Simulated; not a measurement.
**rock-salt PbS (1 1 1) on germanium (1 1 1) (film strained to the substrate, started from cuts of the bulks and a machine-learned relaxation; nearly gapless at this level, with 0.03 eV by band count on the k-point mesh; slabs Ge8 and Pb4S4)**

A periodic stack without vacuum, rock-salt PbS (1 1 1) on germanium (1 1 1) (film strained to the substrate, started from cuts of the bulks and a machine-learned relaxation; nearly gapless at this level, with 0.03 eV by band count on the k-point mesh; slabs Ge8 and Pb4S4): substrate slab Ge8, film Pb4S4, surface cells [[1, -1], [0, 1]] and [[0, 1], [-1, 0]], film strained by -4.1 and -4.1 %, outermost planes Ge/Ge and S/Pb as cut, which need not be the usual terminations and can put a slab off its formula.

The start was prepared with a machine-learned potential, and the result is one local minimum, with the in-plane cell held and forces under 0.04 eV/Å; the film can end far from its bulk form.

Computed with PBE (plane waves to 420 eV, PAW). No spin–orbit coupling. Its k-point mesh 7×7×1, Fermi–Dirac width 0.05 eV.

- interface area = 14.4 Å²
- period = 28.14 Å
- heights between the nearest atoms of the two slabs at the two interfaces = 2.30 and 2.38 Å
- Ge–S contacts across the interfaces within 1.22 times the sum of covalent radii = 1, mean 2.30 Å
- two interfaces = unlike, so that offsets are their mean
- spin-polarised check at this geometry = falls back to no moment
- slope of the mean potential energy in the substrate = -4.4 MV/cm × e

```
PbGe2S
1.0
    4.07207    -0.00061    -0.08545
   -2.03662     3.52716    -0.01206
    0.59286    -1.91048    28.16239
Ge Pb S
8 4 4
Direct
  0.88380   0.82685   0.07597
  0.53899   0.13722   0.04150
  0.25605   0.57156   0.19422
  0.91295   0.88531   0.16480
  0.62902   0.31752   0.31271
  0.28583   0.63114   0.28305
  0.00081   0.06190   0.43005
  0.65800   0.37631   0.40162
  0.71736   0.49075   0.56975
  0.09305   0.24289   0.69929
  0.46833   0.99450   0.82811
  0.84356   0.74573   0.95699
  0.03062   0.11837   0.51164
  0.40519   0.86857   0.63832
  0.78111   0.62073   0.76737
  0.15697   0.37293   0.89636
```
